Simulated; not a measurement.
Here is the system:

```yaml
crystal:
  lattice:
    - [3.17306, 0.00000, 0.00000]
    - [-1.58653, 2.73156, 0.00000]
    - [0.00000, 0.00000, 12.14083]
  atoms:
    - { symbol: W, position: [0.66677, 0.33353, 0.75000] }
    - { symbol: W, position: [0.33323, 0.66647, 0.25000] }
    - { symbol: S, position: [0.66692, 0.33383, 0.37943] }
    - { symbol: S, position: [0.33308, 0.66617, 0.87943] }
    - { symbol: S, position: [0.33308, 0.66617, 0.62057] }
    - { symbol: S, position: [0.66692, 0.33383, 0.12057] }
```

No spin polarisation.

Calculations: PBE-D3(BJ) (plane waves to 420 eV, PAW, no spin-orbit coupling). k-mesh 12×12×3 (Γ-centred); smearing 0.05 eV (Fermi–Dirac).

Problem. Estimate the electron mass.

Solution. 0.46 mₑ along z, 0.53 mₑ across (off the special points).

Problem. Estimate the pressure (mean of the normal stresses, compression positive).

Solution. -6.2 kbar.

With W present, leaving out spin-orbit coupling can change the band edges. The levels and masses belong to the bands next to the band gap. The cells carry an imposed strain or load. Masses are band curvatures over ±0.01 Å⁻¹ around the edge. Whether these cells are dynamically stable was not tested. The cell was made from WS2 (space group P6_3/mmc, No. 194; layered, stacked along the Cartesian z axis) by this change: uniaxial strain ε_xx = +0.60 %.

The program is a quantum-chemistry and plane-wave code.
